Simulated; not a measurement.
The reference is Sn in the diamond structure (space group Fd-3m, No. 227; a = 6.540 Å). Axes: x, y, z lie along the cube axes.

All numbers come from plane-wave PAW DFT at the PBEsol level (unnamed code 420 eV), no spin-orbit coupling.

Before the change:

```
Property                          Value
-----------------------------  --------
Shortest interatomic distance  283.2 pm
```

Modification: a free-standing slab of 7 layers (14 atoms, 2 a layer) is cut normal to [110], with 15 Å of vacuum and the in-plane cell held at bulk. The atoms are relaxed from their bulk sites within the slab's starting symmetry (Pmma), which keeps the two atoms of each layer at the same height; buckled or reconstructed surfaces, which may lie lower in energy, were not tried.

### Question
What does the calculation give for the excess energy per area of both faces, shortest interatomic distance, change of the spacing d12 from its bulk value of 2.312 Å and change of the spacing d23 from its bulk value of 2.312 Å after the change?

### Answer
The excess energy per area of both faces (slab less bulk energy over the cell's area: twice a surface energy) comes out as 1.8 J/m² (uncertain by up to 0.07 J/m²); the shortest interatomic distance decreases by 1.1 pm, from 283.2 pm to 282.1 pm; the change of the spacing d12 from its bulk value of 2.312 Å comes out as +1.0 %; the change of the spacing d23 from its bulk value of 2.312 Å is +1.6 %.

Slab and bulk use different k-meshes, which limits the precision of the excess energy. No phonon test of stability was made.
